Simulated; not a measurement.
Sc on the 1x1 (100) surface of rock-salt TiC (cut with top plane C + Ti), one in a 3x3 cell, started at the site 'top C'

Host crystal: rock-salt TiC, a metal or without a clear band gap (PBE).

These are PBE (plane waves to 420 eV, PAW) values and carry that method's errors.

Model: 73-atom slab, 6.6 Å thick at the start under the adsorbate (thin: gaps and levels are the slab's own), 4x4x1 mesh, Fermi-Dirac 0.1 eV, dipole correction, 36 atoms held, the rest relaxed; symmetry of the start imposed; no spin, no spin-orbit, no U, no dispersion correction. At the end it is bonded to C + 4 Ti. In PBE this state lies 0.24 eV over the lowest of the starts that converged ('hollow C-C-Ti-Ti').

* **adsorption energy against an atom of hcp Sc**: 992 meV
* **work function of the top face**: 3.03 eV
* **change of the work function**: -1.42 eV
* **change of the step from the bottom to the top vacuum level, against the clean slab**: -1.42 eV
* **energy released by relaxation**: 1.08 eV
* **height of the binding atom over the mean of the host atoms within 0.3 Å of the top one**: 2.072 Å
* **nearest host atoms of the binding atom**: C at 1.97 Å, Ti at 3.09 Å, Ti at 3.09 Å
* **largest move of a host atom**: 0.05 Å
* **cost**: very roughly 50 core-minutes

A negative adsorption energy means that the adsorbate is more stable on the surface than in its reference.
